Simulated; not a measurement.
Given:

```
CELL_PARAMETERS angstrom
      0.00000     2.20594     2.27873
      2.20594     0.00000     2.27873
      2.20594     2.20594     0.00000
ATOMIC_POSITIONS crystal
  N  0.00000 0.00000 0.00000
  Nb 0.50000 0.50000 0.50000
```

No spin polarisation.

All numbers come from r2SCAN (PAW, without spin-orbit coupling). k-mesh 23×23×23 (Γ-centred); smearing 0.1 eV (Fermi–Dirac).

Q: Predict the band gap and stress.

A: The band gap is zero and the stress (xx, yy, zz, yz, xz, xy; compression positive) comes out as (-4.5, -4.5, -18.2, 0.0, 0.0, 0.0) GPa.

No symmetry-breaking start was tried, so stability is untested.
